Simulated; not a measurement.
```
Ca
1.0
    3.90907     0.00000     0.00000
   -1.95453     3.38535     0.00000
    0.00000     0.00000    38.39529
Ca
12
Direct
  0.00000   0.00000   0.00013
  0.66667   0.33333   0.08344
  0.33333   0.66667   0.16656
  0.00000   0.00000   0.24987
  0.33333   0.66667   0.33346
  0.00000   0.00000   0.41678
  0.66667   0.33333   0.49989
  0.33333   0.66667   0.58321
  0.66667   0.33333   0.66679
  0.33333   0.66667   0.75011
  0.00000   0.00000   0.83322
  0.66667   0.33333   0.91654
```

Calculation: PBE (plane waves to 420 eV, PAW). Spin–orbit coupling is left out. Its k-point mesh 27×27×4, Fermi–Dirac width 0.1 eV.

Question: Which polytype is this, and how does it compare with the cubic form?

Answer: Ca 12R (hcch), stacking ACBABACBCBAC, hexagonality 50 %, space group R-3m (a stacking that need not occur in nature); +3 meV/atom against 3C, layer spacing over a = 0.8185 (ideal 0.8165).
